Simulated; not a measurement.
Worked example: self-consistent single point of Cs (Pm, 4 atoms in the cell) in the unnamed code.

Computed with LDA (PW92), default PAW files made with PBE (plane waves; the unnamed code).

The change in words: lattice scaled by 0.98; kpoints.mp_grid.grid: 5 3 3 → 12 7 7. Reference geometry:
```
CELL_PARAMETERS angstrom
      5.50452     0.00000     0.00000
      0.00000     9.95239     0.00000
      0.00000     0.00000     9.25313
ATOMIC_POSITIONS crystal
  Cs 0.74445 0.60699 0.75000
  Cs 0.26463 0.39301 0.25000
  Cs 0.73537 0.89301 0.25000
  Cs 0.26463 0.10699 0.75000
```

Reference input (self-consistent single point, DFT, LDA (PW92), plane waves, default PAW files made with PBE): basis.ecutwfc = 420 eV; kpoints.mp_grid.grid = 5 3 3; hamiltonian.xc = lda; hamiltonian.pseudopotentials = {kind: paw} (the program's default PAW files); scf.occupations.method = fermi_dirac; scf.occupations.width = 0.1 eV. This run's input differs from it in these lines:

Unnamed-code input:
```diff
@@ -3,5 +3,5 @@
   lattice:
-    - [5.504516, 0.000000, 0.000000]
-    - [0.000000, 9.952394, 0.000000]
-    - [0.000000, 0.000000, 9.253125]
+    - [5.394426, 0.000000, 0.000000]
+    - [0.000000, 9.753346, 0.000000]
+    - [0.000000, 0.000000, 9.068062]
   atoms:
@@ -14,3 +14,3 @@
 kpoints:
-  mp_grid: { grid: [5, 3, 3] }
+  mp_grid: { grid: [12, 7, 7] }
 hamiltonian:
```

Log, with long lists cut:

```
SCF iter   1: F=—  HF=-22019.422332 eV  |F-HF|=—  |Δ(HF+E_count)|=         —  Δρ=1.70e-3  dr2=8.48e-3  ethr=1.77e-3  ⟨swp⟩=9.2  Hψ=43462  notcnv=0  defer=1
all-band conjugate gradients solve this SCF's bands
automatic band count: the SCF goes on with 26 bands, as 22 were too few: the levels above may hold too much charge
preconditioner: auto → Kerker (q_TF=auto, 1.774 Å⁻¹)
   [... lines left out ...]
SCF iter   4: F=—  HF=-22019.418915 eV  |F-HF|=—  |Δ(HF+E_count)|=   7.61e-5  Δρ=6.43e-5  dr2=5.13e-5  ethr=5.78e-7  ⟨swp⟩=3.0  Hψ=8058  notcnv=0
SCF iter   5: F=—  HF=-22019.418983 eV  |F-HF|=—  |Δ(HF+E_count)|=   6.88e-5  Δρ=2.51e-5  dr2=6.71e-6  ethr=1.42e-7  ⟨swp⟩=2.0  Hψ=4990  notcnv=0
SCF iter   6: F=—  HF=-22019.418984 eV  |F-HF|=—  |Δ(HF+E_count)|=   8.25e-8  Δρ=4.64e-6  dr2=2.21e-7  ethr=1.86e-8  ⟨swp⟩=3.0  Hψ=8104  notcnv=0
SCF iter   7: F=-22019.418984 eV  HF=-22019.418984 eV  |F-HF|=1.96e-9  |Δ(HF+E_count)|=   1.22e-7  Δρ=1.68e-6  dr2=2.46e-8  ethr=2.78e-10  ⟨swp⟩=9.7  Hψ=21964  notcnv=0
SCF 1 converged in 7 iterations: F = -22019.418984 eV  dr2 = 2.46e-8
Free energy (F): -22019.418984 eV
Internal energy: -22019.258305 eV  (E = F + TS)
E sigma→0 (E₀):  -22019.338644 eV
Entropy (-TS):   -0.160679 eV (-40.170 meV/atom)
Fermi energy:    1.842117 eV
--- Forces (eV/Å), atoms counted from 1 ---
  atom   1  Cs     0.01012790    -0.01613785     0.00000000
  atom   2  Cs    -0.01122811     0.01616202     0.00000000
  atom   3  Cs     0.01197641     0.01597038     0.00000000
  atom   4  Cs    -0.01087633    -0.01599438     0.00000000
--- Stress (GPa, compression-positive) ---
       -0.357533      -0.002182       0.000000
       -0.002182      -0.362238       0.000000
        0.000000       0.000000      -0.372079
  P = ⅓ Tr σ = -0.3639 GPa (-3.639 kbar)
  The stress holds the Pulay correction. Without it, at fixed plane waves, as pw.x and ABINIT print it: P = -0.3642 GPa
```

The run converged in 7 iterations. Against the reference run the free energy goes down by 14.1 meV/atom, the pressure moves little (-0.42 to -0.36 GPa) and the largest force hardly changes (0.018 to 0.020 eV/Å).

The starting cell comes from a database of computed structures (which also holds hypothetical and non-ambient phases and stackings), without a prior relaxation at this level. Its lattice was rescaled by up to half a per cent. One atom was moved a little off its site on purpose. For this run, on top of that: lattice scaled by 0.98. The unnamed code's pressure includes its estimate of the finite-basis (Pulay) stress.

Cost on one core of a shared machine: roughly 3 min.
